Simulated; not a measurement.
zinc blende InP, (001) cell, on its own PBE lattice.

```xyz
4
Lattice="4.2147 0.0000 0.0000 0.0000 4.2147 0.0000 0.0000 0.0000 5.9557" Properties=species:S:1:pos:R:3 pbc="T T T"
In     0.0000     0.0000     0.0000
P      2.1074     0.0000     1.4889
In     2.1074     2.1074     2.9779
P      0.0000     2.1074     4.4668
```

Levels used, each named beside its values: PBE (plane waves to 420 eV, PAW); r2SCAN (plane waves to 500 eV, PAW); PBE with spin-orbit coupling (plane waves to 420 eV, PAW); HSE06 (plane waves to 420 eV, PAW); HSE06 with spin-orbit coupling (plane waves to 420 eV, PAW). Geometries and values that name no level are of the first. Values not marked SOC have no spin–orbit coupling; PBE gaps are too small against experiment. Its k-point mesh 7×7×5, Fermi–Dirac width 0.01 eV. HSE06 ran on meshes of its own (5×5×4, 4×4×3); its edges and gaps are taken over the mesh and over extra points off it, mostly where PBE has its edges.

All levels ran on one geometry.

| level | mesh | gap (eV) | valence edge over the mean potential (eV) | conduction edge (eV) |
|---|---|---|---|---|
| PBE | 7×7×5 | 0.44 | 3.21 | 3.66 |
| r2SCAN | 7×7×5 | 0.87 | 3.03 | 3.91 |
| HSE06 | 5×5×4 | ___ | ___ | ___ |
| PBE+SOC | 7×7×5 | 0.41 | 3.24 | 3.66 |
| HSE06+SOC | 4×4×3 | ___ | ___ | ___ |

Problem. What belongs in the gaps?

Solution. 
- HSE06, gap (eV): 1.18
- HSE06, valence edge over the mean potential (eV): 2.81
- HSE06, conduction edge (eV): 3.99
- HSE06+SOC, gap (eV): 1.16
- HSE06+SOC, valence edge over the mean potential (eV): 2.85
- HSE06+SOC, conduction edge (eV): 4.01

Problem. How far does the split-off band lie under the valence top at Γ?

Solution. 0.10 eV (PBE+SOC), 0.12 eV (HSE06+SOC).
